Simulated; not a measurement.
A structure of WSi2N4 on WSi2N4 on WSi2N4 (facing atoms over hollows or bridges) off equilibrium:

```xyz
21
Lattice="2.8992 0.0000 0.0000 -1.4496 2.5108 0.0000 0.0000 0.0000 45.2000" Properties=species:S:1:pos:R:3 pbc="T T T"
N      1.4496     0.8369     9.0000
Si     0.0000     0.0000     9.5000
N      0.0000     0.0000    11.2500
W      0.0000     1.6739    12.5000
N      0.0000     0.0000    13.7500
Si     0.0000     0.0000    15.5000
N      1.4496     0.8369    16.0000
N      0.0000     0.0000    19.1000
Si     0.0000     1.6739    19.6000
N      0.0000     1.6739    21.3500
W      1.4496     0.8369    22.6000
N      0.0000     1.6739    23.8500
Si     0.0000     1.6739    25.6000
N      0.0000     0.0000    26.1000
N      0.0000     1.6739    29.2000
Si     1.4496     0.8369    29.7000
N      1.4496     0.8369    31.4500
W     -1.4496     2.5108    32.7000
N      1.4496     0.8369    33.9500
Si     1.4496     0.8369    35.7000
N      0.0000     1.6739    36.2000
```

All values below come from PBE+D3(BJ) (plane waves to 420 eV, PAW). No spin–orbit coupling. Its k-point mesh 12×12×1, Fermi–Dirac width 0.01 eV. A dipole correction is on.

Q: What forces act on the atoms (eV/Å, in the order given)?

A: 
```tsv
atom	Fx	Fy	Fz
N1	0.000	0.000	-0.103
Si2	0.000	0.000	0.343
N3	0.000	0.000	-0.271
W4	0.000	0.000	0.016
N5	0.000	0.000	0.285
Si6	0.000	0.000	-0.270
N7	0.000	0.000	0.070
N8	0.000	0.000	-0.085
Si9	0.000	0.000	0.289
N10	0.000	0.000	-0.283
W11	0.000	0.000	-0.002
N12	0.000	0.000	0.283
Si13	0.000	0.000	-0.272
N14	0.000	0.000	0.070
N15	0.000	0.000	-0.085
Si16	0.000	0.000	0.287
N17	0.000	0.000	-0.285
W18	0.000	0.000	-0.018
N19	0.000	0.000	0.271
Si20	0.000	0.000	-0.343
N21	0.000	0.000	0.103
```
